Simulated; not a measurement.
The parent structure is GaN in the zinc blende structure (space group F-43m, No. 216).

```cif
data_Ga4N4
_chemical_formula_sum 'N4 Ga4'
_space_group_name_H-M_alt 'F-43m'
_space_group_IT_number 216
_space_group_name_Hall 'F -4 2 3'
_cell_length_a 4.49791
_cell_length_b 4.49791
_cell_length_c 4.49791
_cell_angle_alpha 90.000
_cell_angle_beta 90.000
_cell_angle_gamma 90.000
loop_
_atom_site_label
_atom_site_type_symbol
_atom_site_symmetry_multiplicity
_atom_site_Wyckoff_symbol
_atom_site_fract_x
_atom_site_fract_y
_atom_site_fract_z
_atom_site_occupancy
N1 N 4 c 0.25000 0.25000 0.25000 1
Ga1 Ga 4 a 0.00000 0.00000 0.00000 1
```
(The calculation used a cell of 2 atoms; values per cell refer to that cell.)

The other end (x = 1) is AlN in the zinc blende structure (space group F-43m, No. 216): 10.43 Å³/atom, gap 3.94 eV; this end may not be an ambient phase.

Computed with plane-wave PAW DFT at the r2SCAN level (unnamed code 500 eV), no spin-orbit coupling.

Before the change:

Valence-band top at Γ: 0.00, 0.00, 0.00 eV
Shortest interatomic distance: 3.681 bohr

The change: Al replaces 75.0 % of the Ga, ordered in a cell of 8 atoms (starting symmetry P-4m2) and fully relaxed.

Tabulated Pauling electronegativity and covalent radius: Ga 1.81, 1.22 Å; Al 1.61, 1.21 Å.

Starting cell:

```
Al3GaN4
1.0
    0.00000    -2.20126    -2.20126
    0.00000    -2.20126     2.20126
   -8.80503     0.00000     0.00000
N Ga Al
4 1 3
Cartesian
 -5.50314  -1.10063  -1.10063
 -3.30188  -3.30188  -1.10063
 -1.10063  -1.10063  -1.10063
 -7.70440  -3.30188  -1.10063
  0.00000   0.00000   0.00000
 -6.60377  -2.20126   0.00000
 -4.40251   0.00000   0.00000
 -2.20126  -2.20126   0.00000
```

Problem. Predict the new valence-band top at Γ, deviation of the volume from the linear and shortest interatomic distance.

Solution. The valence-band top at Γ (three highest levels, from the VBM) changes from 0.00, 0.00, 0.00 eV to 0.00, 0.00, -0.13 eV; the deviation of the volume from the linear (Vegard-type) interpolation is -0.1 %; the shortest interatomic distance drops by 0.1114 bohr to 3.569 bohr.

These are small ordered cells, not random alloys; other orderings at the same x differ. Stability against distortions was not tested. This is not the structure that GaN has at room temperature and ambient pressure. This is not the structure that AlN has at room temperature and ambient pressure.
